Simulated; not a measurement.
Cell and atoms of amorphous carbon (C$_{100}$):

```
CELL_PARAMETERS angstrom
      9.98335     0.31254    -0.00695
      0.31254     9.51650    -0.29460
     -0.00695    -0.29460     9.69427
ATOMIC_POSITIONS crystal
  C  0.68678 0.71451 0.84061
  C  0.93374 0.55002 0.30001
  C  0.44551 0.33223 0.90311
  C  0.34202 0.77853 0.04860
  C  0.17417 0.08448 0.54440
  C  0.53486 0.69370 0.63663
  C  0.21332 0.64454 0.38420
  C  0.43840 0.72693 0.42277
  C  0.32850 0.97190 0.69388
  C  0.22513 0.23068 0.26601
  C  0.95988 0.09579 0.35553
  C  0.58064 0.55544 0.64074
  C  0.61504 0.17738 0.66010
  C  0.57292 0.34681 0.48558
  C  0.27589 0.17310 0.50991
  C  0.86205 0.59439 0.67529
  C  0.89181 0.82833 0.91071
  C  0.52015 0.24405 0.57048
  C  0.16890 0.55448 0.59488
  C  0.72162 0.83339 0.07123
  C  0.49725 0.22389 0.99921
  C  0.53860 0.75657 0.87065
  C  0.94158 0.19353 0.83211
  C  0.58439 0.12196 0.89561
  C  0.78832 0.74029 0.70359
  C  0.72517 0.13168 0.91588
  C  0.65868 0.41842 0.08148
  C  0.90710 0.94265 0.39832
  C  0.71907 0.20959 0.30858
  C  0.88183 0.53477 0.07133
  C  0.12689 0.21372 0.02369
  C  0.12107 0.18979 0.17090
  C  0.00230 0.26635 0.72746
  C  0.92429 0.12853 0.07635
  C  0.58940 0.27836 0.35160
  C  0.30998 0.31984 0.86239
  C  0.21040 0.68847 0.24738
  C  0.58355 0.27897 0.11832
  C  0.49405 0.27798 0.24548
  C  0.63723 0.46824 0.52066
  C  0.97657 0.57312 0.43725
  C  0.78375 0.13572 0.05435
  C  0.54212 0.10129 0.75534
  C  0.84057 0.85775 0.14901
  C  0.52869 0.43108 0.86284
  C  0.19398 0.98690 0.64135
  C  0.76685 0.48055 0.15459
  C  0.35982 0.24110 0.20600
  C  0.98065 0.87870 0.67134
  C  0.48390 0.79305 0.00798
  C  0.99939 0.13043 0.20498
  C  0.08948 0.77531 0.05104
  C  0.30751 0.57124 0.58736
  C  0.25324 0.23940 0.97062
  C  0.92020 0.52653 0.78621
  C  0.02519 0.41251 0.74781
  C  0.40126 0.17116 0.57460
  C  0.56524 0.82634 0.24944
  C  0.09651 0.67455 0.15752
  C  0.72088 0.56994 0.89642
  C  0.82451 0.17199 0.40111
  C  0.43982 0.77417 0.28749
  C  0.19215 0.22920 0.40313
  C  0.99920 0.18087 0.96559
  C  0.63687 0.47186 0.94900
  C  0.75934 0.80161 0.93875
  C  0.81519 0.88442 0.29388
  C  0.75321 0.18600 0.66962
  C  0.14315 0.45627 0.69458
  C  0.26782 0.40820 0.75455
  C  0.83985 0.20415 0.55230
  C  0.80982 0.15298 0.80132
  C  0.68112 0.85060 0.33716
  C  0.66508 0.81971 0.47696
  C  0.70342 0.18741 0.16211
  C  0.33255 0.64677 0.46613
  C  0.20916 0.83238 0.82545
  C  0.54556 0.75875 0.50969
  C  0.97318 0.22503 0.58131
  C  0.10847 0.59495 0.47072
  C  0.33729 0.84710 0.76383
  C  0.11224 0.90158 0.71430
  C  0.75667 0.50662 0.44420
  C  0.41965 0.07323 0.68325
  C  0.46197 0.76132 0.75775
  C  0.49797 0.48766 0.73704
  C  0.90151 0.81693 0.76781
  C  0.36329 0.20950 0.06326
  C  0.77507 0.82061 0.56904
  C  0.33000 0.75158 0.19356
  C  0.86097 0.54888 0.92861
  C  0.89486 0.89101 0.53942
  C  0.58484 0.82430 0.10799
  C  0.36681 0.48687 0.69206
  C  0.80259 0.49820 0.29849
  C  0.86831 0.54983 0.52688
  C  0.21101 0.79075 0.96673
  C  0.06417 0.16227 0.46259
  C  0.95743 0.84259 0.04235
  C  0.98491 0.58378 0.17149
```

Computed with PBE-D3(BJ), scalar-relativistic without spin-orbit coupling (plane waves to 420 eV, PAW). Neutral PBE cell, which sets geometry, pressure and energy: sampling: a 2×2×2 Γ-centred mesh; Fermi-Dirac width 0.05 eV; no spin polarisation.

The cell was made by melting and quenching with the CHGNet potential and then relaxed with DFT. The hot cell started wider than the set density and was brought back towards it in steps. It is the lowest in DFT energy of 2 quenches. It is a model cell: composition and starting density were chosen by hand, and all elements were melted together. The geometry includes D3(BJ) dispersion. A short ab initio anneal came between quench and relaxation. Its density started from a set value of 3.24 and ended at 2.17 g/cm³. The simulated quench (nominally 410 K/ps over its main leg) is rapid and tends to freeze in more defects than a deposited or slowly cooled glass has. Values belong to this one cell and scatter from quench to quench. Volume and shape were free in the relaxation.

**Question.** Give the pressure, the energy against reference phases and the spacing of the highest filled and lowest empty levels.

**Answer.** 
The pressure on a 2×2×2 Γ-centred mesh is -0.1 kbar and the largest force and stress component on that mesh (the relaxation ran on one k-point at (1/4, 1/4, 1/4)) is 0.25 eV/Å and 0.2 GPa. The energy relative to graphite (lowest mix at this level among the phases computed, not always the ambient ones) is 51.4 kJ/mol-atom and the gap on a 2×2×2 Γ-centred mesh (PBE) is within the smearing (under twice its width).

**Question.** At PBE and the zone centre, how localised are the states just below and above the Fermi level (participation number: the atoms over which a state spreads)?

**Answer.** The highest filled state is spread over 33.9 atoms' worth, largest on C81, with weights by element (charge in smoothed Voronoi cells) C 1.00. The lowest empty state is spread over 52.2 atoms' worth, largest on C56, with weights by element (charge in smoothed Voronoi cells) C 1.00.

The levels at the Fermi energy are partly filled. A closed spacing in one fast-quenched cell at PBE doesn't show the material to be a metal.

Neighbours within C-C 1.78 Å count as bonded.
